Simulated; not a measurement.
# Response to strain and stress in MoSi2

The parent structure is MoSi2 (space group I4/mmm, No. 139; a = 3.217 Å, c = 7.875 Å; relaxed with 0.1 eV smearing). Axes: x, y, z lie along a, b, c of the conventional cell.

Strains are applied to the cell and any free atomic positions relax; under biaxial strain the out-of-plane vector relaxes too; under stress the whole cell relaxes.

Level of theory: Kohn–Sham DFT with the PBE functional, run with PAW and 420 eV plane waves, no spin-orbit coupling, earlier PAW set.

Candidates:
(a) uniaxial stress, 0.5 GPa compression along x
(b) strain tensor (xx, yy, zz, yz, xz, xy) = (+0.48, +0.88, −0.90, −1.13, +0.70, +0.46) %
(c) isotropic strain +1.01 %
(d) biaxial strain +2.86 %, plane normal [001], relaxed out of plane

Notes on the quantities. energy relative to the base: free energy F.

Question: Order them by energy relative to the base, highest first.

Answer: (d) biaxial strain +2.86 %, plane normal [001], relaxed out of plane (+30 meV/atom), (b) strain tensor (xx, yy, zz, yz, xz, xy) = (+0.48, +0.88, −0.90, −1.13, +0.70, +0.46) % (+9.3 meV/atom), (c) isotropic strain +1.01 % (+7.7 meV/atom), (a) uniaxial stress, 0.5 GPa compression along x (0.0 meV/atom)

Beyond what the load breaks, stability against distortions was not tested. The final runs are not spin-polarised.
